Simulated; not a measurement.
AlN under a change: x(Ga) = 0.75, 8 atoms, Cm

Take AlN in the zinc blende structure (space group F-43m, No. 216; a = 4.4025 Å) as the base.

The other end (x = 1) is GaN in the zinc blende structure (space group F-43m, No. 216): 11.77 Å³/atom, gap 1.54 eV; this end may not be an ambient phase.

One thing is altered: a fraction x = 0.75 of the Al sites is given to Ga, ordered in a cell of 8 atoms (starting symmetry Cm) and fully relaxed.

Computed with PBE, PAW, 420 eV (scalar-relativistic without spin-orbit coupling), earlier PAW set. Γ-centred 11×11×6 mesh, Fermi–Dirac width 0.05 eV, for the changed cell.

| quantity | base | changed | shift |
|---|---|---|---|
| volume per atom | 10.67 Å³ | 11.48 Å³ | +0.81 Å³ |
| density | 3.19 g/cm³ | 5.28 g/cm³ | +2.09 g/cm³ |
| shortest interatomic distance | 1.906 Å | 1.901 Å | -0.0056 Å |
| band gap | 3.31 eV | 2.05 eV | -1.26 eV |
| gap character (in this cell's own zone, which can be folded) | – | direct at Γ | – |
| valence-band top at Γ (three highest levels, from the VBM) | 0.00, 0.00, 0.00 eV | 0.00, -0.02, -0.07 eV | – |
| mixing energy | – | +2 meV/atom | – |
| deviation of the volume from the linear (Vegard-type) interpolation | – | -0.1 % | – |
| bowing parameter b of this ordering, from Eg = [1−x] Eg[0] + x Eg[1] − b x [1−x] | – | -0.4 eV | – |
| mean first-shell distances | – | Al–N 1.912 Å (end compound 1.906 Å), Ga–N 1.968 Å (end compound 1.970 Å) | – |

Final structure:

```yaml
crystal:
  lattice:
    - [5.29139, -1.59563, 0.00000]
    - [5.29139, 1.59563, 0.00000]
    - [-0.96607, 0.00000, 5.43862]
  atoms:
    - { symbol: N, position: [0.69097, 0.69097, 0.57194] }
    - { symbol: N, position: [0.18827, 0.18827, 0.05449] }
    - { symbol: N, position: [0.93866, 0.93866, 0.31313] }
    - { symbol: N, position: [0.43219, 0.43219, 0.81058] }
    - { symbol: Ga, position: [0.99906, 0.99906, 0.99770] }
    - { symbol: Ga, position: [0.50124, 0.50124, 0.50260] }
    - { symbol: Al, position: [0.24977, 0.24977, 0.74942] }
    - { symbol: Ga, position: [0.74985, 0.74985, 0.25014] }
```

Cost of the whole job for the changed cell (relaxation, final SCF and bands): around 9 core-minutes (rough).

These are small ordered cells, not random alloys; other orderings at the same x differ. Stability against distortions was not tested. This is not the structure that AlN has at room temperature and ambient pressure. This is not the structure that GaN has at room temperature and ambient pressure. Labels are those of the standard path for the cell's own space group.
